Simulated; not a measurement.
Functionals compared on the (100) surface of silicon, p(2x2) alternately buckled dimers (bottom of the slab: monofluoride dimers), in the program (plane waves, PAW). The structure was relaxed with PBE; the other rows are single points on it. Cutoff 420 eV (500 eV for r2SCAN).

Model: 36-atom slab, 11.3 Å thick at the start with caps and adatoms (thin: gaps and levels are the slab's own), 4x4x1 mesh, Fermi-Dirac 0.025 eV, dipole correction, 8 atoms held, the rest relaxed; start symmetry kept, larger cells not searched; no spin, no spin-orbit, no U. In PBE it is, or lies within 0.01 eV a 1x1 cell of, the lowest of the 4 structures of its composition computed so far; subsurface sites and larger cells were not tried. These notes are the PBE run's.

| functional | gap of the slab on its k-mesh (eV) | highest filled level below the top vacuum level (eV) | rough cost of the single point |
|---|---|---|---|
| PBE | 0.25 | 5.17 | – |
| r2SCAN | [?] | [?] | very roughly 8 core-minutes |

### Question
Complete the blanks.

### Answer

- r2SCAN, gap of the slab on its k-mesh (eV): 0.38
- r2SCAN, highest filled level below the top vacuum level (eV): 5.35

The program is a quantum-chemistry and plane-wave code.
